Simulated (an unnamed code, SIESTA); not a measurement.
## Code comparison for YIn5Rh (P4/mmm, 7 atoms in the cell)

Self-consistent single point.

```
YIn5Rh
1.0
    4.63782     0.00000     0.00000
    0.00000     4.63782     0.00000
    0.00000     0.00000     7.44293
Y In Rh
1 5 1
Direct
  0.00000   0.00000   0.00000
  0.00000   0.50000   0.30143
  0.00000   0.50000   0.69857
  0.50000   0.00000   0.30143
  0.50000   0.00000   0.69857
  0.50000   0.50000   0.00000
  0.00000   0.00000   0.50000
```

Shared settings, as the unnamed code writes them: kpoints.mp_grid.grid = 5 5 3; magnetization.spin_orbit = true; scf.occupations.method = fermi_dirac; scf.occupations.width = 0.136 eV. Potentials and cutoffs stand in the table.

```tsv
code	model	pressure (GPa)	largest force (eV/Å)	cutoff
SIESTA	GGA PBEsol with spin-orbit coupling, numerical atomic orbitals DZP, PseudoDojo PBEsol fully relativistic norm-conserving potentials (rewritten from UPF to PSML)	–	0.094	grid 300 Ry
unnamed code	PBEsol with spin-orbit coupling, PAW files made with PBE	-2.13	0.047	420 eV
```

A dash marks a value that a program does not give, or that is left out as unsure.

The spread over the programs that give each value: largest force within 0.047 eV/Å.

SIESTA uses small atom-centred bases, whose incompleteness enters pressures, forces and empty levels differently from a plane-wave cutoff.

The starting cell comes from a database of computed structures (which also holds hypothetical and non-ambient phases and stackings), without a prior relaxation at this level.

Keys are those of the unnamed code.
